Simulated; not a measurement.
A structure of Bi2Te3 on CdI2 (CdI2 octahedral (1T); the planes next to the gap being I below and Te above; layers strained to one cell) off equilibrium:

```
CELL_PARAMETERS angstrom
      4.24647     0.00000     0.00000
     -2.12323     3.67755     0.00000
      0.00000     0.00000    31.94000
ATOMIC_POSITIONS crystal
  I  0.66667 0.33333 0.28178
  Cd 0.00000 0.00000 0.33563
  I  0.33333 0.66667 0.38948
  Te 0.00000 0.00000 0.48654
  Bi 0.33333 0.66667 0.53976
  Te 0.66667 0.33333 0.60238
  Bi 0.00000 0.00000 0.66500
  Te 0.33333 0.66667 0.71822
```

Calculation: PBE (plane waves to 420 eV, PAW). Scalar-relativistic, without spin–orbit coupling. Its k-point mesh 9×9×1, Fermi–Dirac width 0.01 eV. A dipole correction is on.

What forces act on the atoms (eV/Å, in the order given)?


```tsv
atom	Fx	Fy	Fz
I1	0.000	0.000	-0.173
Cd2	0.000	0.000	-0.057
I3	0.000	0.000	-0.009
Te4	0.000	0.000	-0.612
Bi5	0.000	0.000	0.149
Te6	0.000	0.000	0.009
Bi7	0.000	0.000	-0.101
Te8	0.000	0.000	0.795
```
